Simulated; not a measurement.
## Convergence test for MnCrF₅ (C2/c, 14 atoms in the cell)

```yaml
crystal:
  lattice:
    - [4.29300, -3.14550, 0.00000]
    - [4.29300, 3.14550, 0.00000]
    - [-3.17295, 0.00000, 6.66420]
  atoms:
    - { symbol: Mn, position: [0.46670, 0.53330, 0.25000], spin: 4.0 }
    - { symbol: Mn, position: [0.53330, 0.46670, 0.75000], spin: 4.0 }
    - { symbol: Cr, position: [0.00000, 0.00000, 0.00000], spin: 3.0 }
    - { symbol: Cr, position: [0.00000, 0.00000, 0.50000], spin: 3.0 }
    - { symbol: F, position: [0.07970, 0.92030, 0.25000] }
    - { symbol: F, position: [0.92030, 0.07970, 0.75000] }
    - { symbol: F, position: [0.31300, 0.71800, 0.96660] }
    - { symbol: F, position: [0.28200, 0.68700, 0.53340] }
    - { symbol: F, position: [0.68700, 0.28200, 0.03340] }
    - { symbol: F, position: [0.71800, 0.31300, 0.46660] }
    - { symbol: F, position: [0.79330, 0.72730, 0.87650] }
    - { symbol: F, position: [0.27270, 0.20670, 0.62350] }
    - { symbol: F, position: [0.20670, 0.27270, 0.12350] }
    - { symbol: F, position: [0.72730, 0.79330, 0.37650] }
```
(The spins are starting values, not results.)

Computed with LDA (PW92), default PAW files made with PBE (plane waves).

The starting cell comes from a database of published, mostly measured structures (it also holds non-ambient and calculated ones), without a prior relaxation at this level. The magnetic order is the one reached from the typed start; others were not searched systematically. The program warned that a starting moment was not kept. The program warned that, by what it read of turns of the moments, another magnetic order lies lower. In the base run, with a pressure of about -6 GPa the cell is away from its equilibrium volume at this level. The program's pressure includes its estimate of the finite-basis (Pulay) stress.

Held fixed: basis.ecutwfc = 420 eV; hamiltonian.xc = lda; hamiltonian.pseudopotentials = {kind: paw} (the program's default PAW files); magnetization.spin_polarized = true; scf.occupations.method = cold; scf.occupations.width = 0.2 eV.

ΔF is the free energy per atom less that of the last row (8 8 6).

The series runs over kpoints.mp_grid.grid = 1 1 1; 2 2 2; 3 3 2; 3 3 3; 4 4 3; 5 5 4; 6 6 4; 7 7 5; 8 8 6.

Task: From which setting on does the pressure stay within 0.05 GPa of the last one?

Result: From kpoints.mp_grid.grid = 2 2 2 on; the one before it is off by 0.65 GPa. The value it settles on is -5.98 GPa at this level of theory and with the other settings as held.

Task: From which setting on does the energy stay within 5 meV/atom of the last one?

Result: From kpoints.mp_grid.grid = 2 2 2 on; the one before it is off by 52 meV/atom.

```csv
kpoints.mp_grid.grid,ΔF (meV/atom),pressure (GPa),largest force (eV/Å),gap on the mesh (eV),size of the net moment (μB/atom),k-points,iterations
1 1 1,52.3,-5.34,0.385,0.853,0.29,1,33
2 2 2,0.73,-5.95,0.320,0.798,0.29,6,29
3 3 2,-0.27,-5.98,0.327,0.830,0.29,8,25
3 3 3,-0.09,-5.98,0.326,0.831,0.29,10,24
4 4 3,-0.05,-5.98,0.325,0.809,0.29,17,25
5 5 4,-0.04,-5.98,0.325,0.824,0.29,33,24
6 6 4,-0.02,-5.98,0.325,0.809,0.29,47,24
7 7 5,-0.03,-5.98,0.325,0.817,0.29,72,23
8 8 6,0.00,-5.98,0.325,0.809,0.29,114,23
```

The gap is read on the k-point mesh of the run and can differ from the gap over the whole zone at this level.

Keys are those of the program.
